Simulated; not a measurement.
Method: PBE with D3(BJ) dispersion (plane waves to 420 eV, PAW).

Host crystal: anatase TiO2, with a band gap (PBE, scalar-relativistic without spin-orbit coupling).

Plane-averaged electrostatic potential energy along the normal, in eV from the highest filled level, for H2S on the 1x1 (101) surface of anatase TiO2 (cut with top plane O), one in a 2x1 cell, started at the site 'top O':

```json
[
 {"z (Å)": "5.34", "V (eV)": "7.37"},
 {"z (Å)": "5.64", "V (eV)": "7.37"},
 {"z (Å)": "5.94", "V (eV)": "7.37"},
 {"z (Å)": "6.23", "V (eV)": "7.37"},
 {"z (Å)": "6.53", "V (eV)": "7.37"},
 {"z (Å)": "6.83", "V (eV)": "7.37"},
 {"z (Å)": "7.12", "V (eV)": "7.37"},
 {"z (Å)": "7.42", "V (eV)": "7.36"},
 {"z (Å)": "7.72", "V (eV)": "7.35"},
 {"z (Å)": "8.02", "V (eV)": "7.32"},
 {"z (Å)": "8.31", "V (eV)": "7.23"},
 {"z (Å)": "8.61", "V (eV)": "6.96"},
 {"z (Å)": "8.91", "V (eV)": "6.11"},
 {"z (Å)": "9.20", "V (eV)": "3.70"},
 {"z (Å)": "9.50", "V (eV)": "1.09"},
 {"z (Å)": "9.80", "V (eV)": "-2.47"},
 {"z (Å)": "10.09", "V (eV)": "-5.69"},
 {"z (Å)": "10.39", "V (eV)": "-8.79"},
 {"z (Å)": "10.69", "V (eV)": "-10.36"},
 {"z (Å)": "10.98", "V (eV)": "-8.63"},
 {"z (Å)": "11.28", "V (eV)": "-4.83"},
 {"z (Å)": "11.58", "V (eV)": "-1.35"},
 {"z (Å)": "11.88", "V (eV)": "0.81"},
 {"z (Å)": "12.17", "V (eV)": "2.61"},
 {"z (Å)": "12.47", "V (eV)": "3.77"},
 {"z (Å)": "12.77", "V (eV)": "2.81"},
 {"z (Å)": "13.06", "V (eV)": "0.69"},
 {"z (Å)": "13.36", "V (eV)": "-1.72"},
 {"z (Å)": "13.66", "V (eV)": "-4.91"},
 {"z (Å)": "13.95", "V (eV)": "-9.13"},
 {"z (Å)": "14.25", "V (eV)": "-11.05"},
 {"z (Å)": "14.55", "V (eV)": "-8.66"},
 {"z (Å)": "14.84", "V (eV)": "-4.50"},
 {"z (Å)": "15.14", "V (eV)": "-1.37"},
 {"z (Å)": "15.44", "V (eV)": "0.90"},
 {"z (Å)": "15.73", "V (eV)": "2.93"},
 {"z (Å)": "16.03", "V (eV)": "3.61"},
 {"z (Å)": "16.33", "V (eV)": "2.29"},
 {"z (Å)": "16.62", "V (eV)": "0.38"},
 {"z (Å)": "16.92", "V (eV)": "-2.07"},
 {"z (Å)": "17.22", "V (eV)": "-5.48"},
 {"z (Å)": "17.52", "V (eV)": "-8.92"},
 {"z (Å)": "17.81", "V (eV)": "-10.18"},
 {"z (Å)": "18.11", "V (eV)": "-7.96"},
 {"z (Å)": "18.41", "V (eV)": "-4.96"},
 {"z (Å)": "18.70", "V (eV)": "-1.75"},
 {"z (Å)": "19.00", "V (eV)": "1.39"},
 {"z (Å)": "19.30", "V (eV)": "3.83"},
 {"z (Å)": "19.59", "V (eV)": "5.70"},
 {"z (Å)": "19.89", "V (eV)": "5.43"},
 {"z (Å)": "20.19", "V (eV)": "3.95"},
 {"z (Å)": "20.48", "V (eV)": "3.39"},
 {"z (Å)": "20.78", "V (eV)": "3.32"},
 {"z (Å)": "21.08", "V (eV)": "3.59"},
 {"z (Å)": "21.38", "V (eV)": "5.09"},
 {"z (Å)": "21.67", "V (eV)": "6.08"},
 {"z (Å)": "21.97", "V (eV)": "6.45"},
 {"z (Å)": "22.27", "V (eV)": "6.60"},
 {"z (Å)": "22.56", "V (eV)": "6.66"},
 {"z (Å)": "22.86", "V (eV)": "6.68"},
 {"z (Å)": "23.16", "V (eV)": "6.69"},
 {"z (Å)": "23.45", "V (eV)": "6.69"},
 {"z (Å)": "23.75", "V (eV)": "6.70"},
 {"z (Å)": "24.05", "V (eV)": "6.70"},
 {"z (Å)": "24.34", "V (eV)": "6.70"},
 {"z (Å)": "24.64", "V (eV)": "6.70"},
 {"z (Å)": "24.94", "V (eV)": "6.70"},
 {"z (Å)": "25.23", "V (eV)": "6.70"},
 {"z (Å)": "25.53", "V (eV)": "6.70"}
]
```

Set-up: 39 atoms, 9.4 Å thick at the start under the adsorbate (thin: gaps and levels are the slab's own); mesh 3x4x1; 0.01 eV smearing; dipole correction on; 14 atoms held, the rest relaxed; no symmetry held; no spin, no spin-orbit, no U. At the end it is bonded to Ti. In D3-corrected PBE this state lies 0.03 eV over the lowest of the starts that converged ('over Ti at depth 1.4 Å').

**Question.** The surface cell has an area of 39.58 Å². What dipole along the normal does the step between the two vacuum levels imply?

**Answer.** the top vacuum level lies 0.67 eV below the bottom one; p = −ε₀ A ΔV (ε₀ = 0.005526 e/(V·Å)) gives 0.15 e·Å a cell.
